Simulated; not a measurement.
## Cl on the Se site (broken-bond start) in zinc-blende ZnSe

Calculation: PBE, PAW (plane waves to 420 eV). Cell: 64 sites, 2×2×2 repeats of a cell of 8 atoms; final energies on a 2×2×2 shifted mesh. Sites at the start: the Se site; started 0.95 Å off site, one bond broken. Energies of charged states are corrected for periodic images (point charge plus alignment at distant sites). Dielectric constants: PBE linear response of the host. Host gap at this level: 1.15 eV. A cell of this size leaves errors of a few tenths of an eV. The semilocal functional narrows the gap, so deep levels can fall outside it. Spin–orbit coupling is left out. Each state is the lowest found from its start.

Formation energies E_f are given with the Fermi level at the valence-band maximum. Chemical conditions: Se-rich (Δμ(Se) = 0.00 eV, Δμ(Cl) = -1.08 eV, bounded by ZnCl2 (I-42d); only phases computed here count, gases as isolated molecules at 0 K); Zn-rich (Δμ(Se) = -1.43 eV, Δμ(Cl) = -1.79 eV, bounded by ZnCl2 (I-42d); only phases computed here count, gases as isolated molecules at 0 K). Reference phases: Cl: Cl2 molecule in a box, Se: trigonal Se.

Charges with a result: +1, 0, −1. Others weren't obtained, and one of them could lie lower, also by skipping a charge.

| charge | moment (μB) | largest move off a lattice site (Å) | image correction with alignment (eV) | E_f, Se-rich (eV) | E_f, Zn-rich (eV) |
|---|---|---|---|---|---|
| +1 | not spin-polarised | 0.19 | 0.08 | 0.22 | -0.49 |
| 0* | quenched | 0.17 | – | – | – |
| −1* | not spin-polarised | 0.16 | – | – | – |

* At this level the carrier isn't localised at the defect: at charge 0 electrons occupy the conduction band; at charge −1 electrons occupy the conduction band. Such a state is shallow or no state of the defect, and this cell gives it no level.

Starting moments that weren't kept: charge 0 began with 1 μB and ended with 0.0.

No other site or start that was run ended lower by more than 0.1 eV.
